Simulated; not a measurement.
Starting geometry of a relaxation of a model of amorphous As₂₂Te₃₃, as a machine-learned potential (CHGNet) left it. It is a model cell: composition and starting density were chosen by hand, and all elements were melted together.

```yaml
crystal:
  lattice:
    - [12.27371, 0.00000, 0.00000]
    - [0.00000, 12.27371, 0.00000]
    - [0.00000, 0.00000, 12.27371]
  atoms:
    - { symbol: As, position: [0.22205, 0.76943, 0.67520] }
    - { symbol: As, position: [0.12335, 0.73475, 0.39995] }
    - { symbol: As, position: [0.72371, 0.16343, 0.05891] }
    - { symbol: As, position: [0.04263, 0.72644, 0.58529] }
    - { symbol: As, position: [0.90098, 0.85573, 0.02738] }
    - { symbol: As, position: [0.24327, 0.55657, 0.18822] }
    - { symbol: As, position: [0.36704, 0.39536, 0.17693] }
    - { symbol: As, position: [0.56608, 0.20274, 0.17653] }
    - { symbol: As, position: [0.66800, 0.73410, 0.66180] }
    - { symbol: As, position: [0.93220, 0.75297, 0.84899] }
    - { symbol: As, position: [0.53820, 0.49414, 0.83400] }
    - { symbol: As, position: [0.30398, 0.78792, 0.48218] }
    - { symbol: As, position: [0.47873, 0.43158, 0.34350] }
    - { symbol: As, position: [0.81805, 0.10415, 0.54815] }
    - { symbol: As, position: [0.62219, 0.68142, 0.34017] }
    - { symbol: As, position: [0.98984, 0.44719, 0.32564] }
    - { symbol: As, position: [0.79943, 0.86687, 0.74526] }
    - { symbol: As, position: [0.81866, 0.59451, 0.90779] }
    - { symbol: As, position: [0.24634, 0.25056, 0.25565] }
    - { symbol: As, position: [0.71312, 0.54978, 0.74028] }
    - { symbol: As, position: [0.65434, 0.33869, 0.29451] }
    - { symbol: As, position: [0.16880, 0.53700, 0.37702] }
    - { symbol: Te, position: [0.63477, 0.13098, 0.38575] }
    - { symbol: Te, position: [0.73334, 0.90300, 0.19753] }
    - { symbol: Te, position: [0.60773, 0.08948, 0.62155] }
    - { symbol: Te, position: [0.28010, 0.00291, 0.46647] }
    - { symbol: Te, position: [0.04322, 0.44677, 0.09801] }
    - { symbol: Te, position: [0.15238, 0.90675, 0.84968] }
    - { symbol: Te, position: [0.85963, 0.87333, 0.52786] }
    - { symbol: Te, position: [0.96376, 0.96016, 0.24085] }
    - { symbol: Te, position: [0.57091, 0.98994, 0.06302] }
    - { symbol: Te, position: [0.37040, 0.22422, 0.89222] }
    - { symbol: Te, position: [0.91521, 0.06765, 0.94914] }
    - { symbol: Te, position: [0.36916, 0.91161, 0.80288] }
    - { symbol: Te, position: [0.59424, 0.83691, 0.85309] }
    - { symbol: Te, position: [0.37241, 0.27860, 0.45968] }
    - { symbol: Te, position: [0.53229, 0.28595, 0.73918] }
    - { symbol: Te, position: [0.95920, 0.42874, 0.88492] }
    - { symbol: Te, position: [0.09820, 0.82591, 0.12301] }
    - { symbol: Te, position: [0.54233, 0.83054, 0.47909] }
    - { symbol: Te, position: [0.06284, 0.23476, 0.41222] }
    - { symbol: Te, position: [0.72322, 0.59396, 0.13367] }
    - { symbol: Te, position: [0.61858, 0.54208, 0.50883] }
    - { symbol: Te, position: [0.06244, 0.50800, 0.60253] }
    - { symbol: Te, position: [0.86004, 0.29458, 0.17410] }
    - { symbol: Te, position: [0.83593, 0.31928, 0.57154] }
    - { symbol: Te, position: [0.30661, 0.01674, 0.24399] }
    - { symbol: Te, position: [0.38013, 0.58824, 0.70662] }
    - { symbol: Te, position: [0.85630, 0.62402, 0.32802] }
    - { symbol: Te, position: [0.29998, 0.45321, 0.86795] }
    - { symbol: Te, position: [0.91734, 0.19096, 0.74274] }
    - { symbol: Te, position: [0.40905, 0.69926, 0.22552] }
    - { symbol: Te, position: [0.51179, 0.63241, 0.03269] }
    - { symbol: Te, position: [0.21904, 0.14528, 0.06097] }
    - { symbol: Te, position: [0.17905, 0.29696, 0.60050] }
```

Level of theory: PBE, scalar-relativistic without spin-orbit coupling, PAW (unnamed code default set, large-core Te) (plane waves to 420 eV). Sampling: one k-point at (1/4, 1/4, 1/4); Fermi-Dirac width 0.05 eV; no spin polarisation. The cell may change its shape at fixed volume.

Bonds are counted up to As-As 2.78 Å, As-Te 2.92 Å, Te-Te 3.31 Å.

Problem. What does the relaxation do?

Solution. The energy falls by 186 meV/atom in 96 steps, and the largest force component goes from 1.01 to 0.017 eV/Å. Self-consistency was reached. Stress components of up to 0.6 GPa stay. Mean coordination at one set of cut-offs (metal atoms count anions alone where O, N, F or Cl are present): As 3.00 to 3.00, Te 2.24 to 2.61.

Problem. Which 12 atoms move most, and how (Å, apart from the cell's own change and a common shift)?

Solution. 
```
atom     dx     dy     dz
----  -----  -----  -----
Te30   2.12   0.24  -0.12
Te45  -0.35  -1.69  -0.89
Te43  -1.83  -0.23  -0.15
Te39   1.05   0.76  -1.21
Te54  -1.16   0.59   1.14
As21  -0.73   0.04  -1.50
As14   0.95   1.20   0.54
Te47   1.01  -0.67   0.81
Te51  -1.30  -0.26   0.62
Te31   0.98  -1.03   0.34
Te23   0.54   0.77  -1.06
Te34   0.65   0.43  -1.19
```
